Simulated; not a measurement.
Start from SiC in the wurtzite structure (space group P6_3mc, No. 186; a = 3.075 Å, c = 5.049 Å). Axes: x lies along a and z along c of the hexagonal cell.

All numbers come from an electronic-structure code, r2SCAN, PAW, cutoff 500 eV, without spin-orbit coupling, earlier PAW set.

For the base:

```
Item        Result
--------  --------
Pressure  0.01 GPa
```

Now apply this change: uniaxial strain ε_yy = +1.37 %, all other strain components held at zero; the atoms relax in the strained cell.

What happens to the energy relative to the base, pressure and hole mass?

The energy grows by 3.2 meV/atom; the pressure (mean of the normal stresses, compression positive) falls by 3.04 GPa, from 0.01 GPa to -3.03 GPa; the hole mass (principal values) amounts to 0.30, 1.5, 2.5 mₑ (at Γ).

The levels and masses belong to the bands next to the band gap. Effective masses come from finite differences of ±0.01 Å⁻¹. Stability against distortions was not tested.
